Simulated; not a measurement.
Partial pair distribution functions of a relaxed model of amorphous silicon nitride (Si30N40), broadened by 0.06 Å; density 2.98 g/cm³. Level of theory: PBE, scalar-relativistic without spin-orbit coupling (plane waves to 420 eV, PAW).

A CHGNet melt-quench gave the starting glass, which DFT then relaxed. N atoms were pushed apart under 1.9 Å during the dynamics, to hinder bonds among them. The hot cell started wider than the set density and was brought back towards it in steps. It is the lowest in DFT energy of 2 quenches. It is a model cell: composition and starting density were chosen by hand, and all elements were melted together. No dispersion term was used. Its density started from a set value of 2.93 and ended at 2.98 g/cm³. Cooling (nominally 91 K/ps over its main leg) ran many orders faster than in experiment, which tends to leave more defects and strain. A cell of this size samples the disorder only roughly. Volume and shape were free in the relaxation. On a 2×2×2 Γ-centred mesh force components of up to 0.19 eV/Å stay, since the relaxation ran on the zone centre alone.

| r (Å) | g Si-N | g Si-Si | g N-N |
|---|---|---|---|
| 1.50 | 0.02 | 0.00 | 0.00 |
| 1.60 | 1.24 | 0.00 | 0.00 |
| 1.70 | 8.79 | 0.00 | 0.00 |
| 1.80 | 8.48 | 0.00 | 0.00 |
| 1.90 | 1.40 | 0.00 | 0.00 |
| 2.00 | 0.12 | 0.00 | 0.00 |
| 2.10 | 0.01 | 0.00 | 0.00 |
| 2.20 | 0.00 | 0.01 | 0.00 |
| 2.30 | 0.00 | 0.22 | 0.06 |
| 2.40 | 0.00 | 0.55 | 0.35 |
| 2.50 | 0.05 | 0.46 | 0.56 |
| 2.60 | 0.09 | 0.35 | 0.93 |
| 2.70 | 0.21 | 0.63 | 2.76 |
| 2.80 | 0.20 | 2.15 | 4.34 |
| 2.90 | 0.28 | 3.42 | 3.68 |
| 3.00 | 0.32 | 3.32 | 2.47 |
| 3.10 | 0.52 | 2.26 | 1.56 |
| 3.20 | 0.96 | 1.63 | 0.74 |
| 3.30 | 1.20 | 1.30 | 0.56 |
| 3.40 | 1.24 | 0.65 | 0.62 |
| 3.50 | 1.43 | 0.28 | 0.44 |
| 3.60 | 1.17 | 0.43 | 0.42 |
| 3.70 | 1.05 | 0.53 | 0.41 |
| 3.80 | 1.25 | 0.46 | 0.29 |
| 3.90 | 1.31 | 0.43 | 0.37 |
| 4.00 | 1.45 | 0.40 | 0.51 |
| 4.10 | 1.47 | 0.70 | 0.64 |
| 4.20 | 1.53 | 1.04 | 0.80 |
| 4.30 | 1.52 | 0.83 | 0.68 |
| 4.40 | 1.51 | 1.19 | 0.75 |

Within 2.08 Å each Si has 3.97 N neighbours on average.
